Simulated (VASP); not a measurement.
# NaF: transverse stress against strain

NaF (rock salt, Fm-3m, 12.913 Å³/atom and stress up to 0.03 GPa in the relaxed cell, cube axes along x, y and z) under an equal strain ε along x and y, with z held. PBE in VASP (plane waves, PAW), 600 eV, 12×12×12 Γ-centred mesh, Gaussian smearing 0.05 eV; ions are relaxed, or left where forces stay under 0.02 eV/Å, within the symmetry of each cell. Stress is positive for a compressed cell.

Here s stands for strain and y for stress zz.

| strain (%) | stress zz (GPa) |
|---|---|
| -3.00 | ? |
| -1.50 | 0.72 |
| -1.00 | 0.49 |
| -0.50 | 0.26 |
| 0.00 | 0.03 |
| 0.50 | -0.18 |
| 1.00 | -0.40 |
| 1.50 | -0.61 |

Fit y of the 7 rows that show it with a straight line. Means: s 0, y 0.044. About the means, the sum of products is -3.1050 and the sum of squares of s is 7.0000; the slope is their ratio. Least squares gives y = 0.044 - 0.4436·s. Residuals (row less fit): 0.011, 0.002, -0.006, -0.014, -0.002, 0.000, 0.011; standard error 0.010 (degrees of freedom: 5). The slope gives the elastic constant 2C12 = 44.4 ± 0.4 GPa (± standard error of the fit, which holds the terms cut off).

Question: Estimate the missing y (s = -3.00); what did the run itself give?

Answer: y = 0.044 - 0.4436 × (-3.0) = 1.375 GPa. The calculation gives 1.45 GPa, 0.075 GPa above the prediction (3.6 % of the range of y in the table). The row lies outside the fitted rows, so this is an extrapolation. From the scatter of the fitted rows alone, a prediction at this place has a standard error of 0.015 GPa, so the miss is 5.0 times that.

A polynomial of degree 2 through the 12 other runs of the series gives 1.45 there, so most of the miss is curvature that the fit leaves out. Rows are the converged runs of the series near zero and its far end, less any whose ions stayed unrelaxed beside relaxed ones; series whose fitted rows scatter by over a few per cent of the range, as at a crossing or softening among them, aren't shown in this form. Most that stay on the fit to the last digits aren't either.
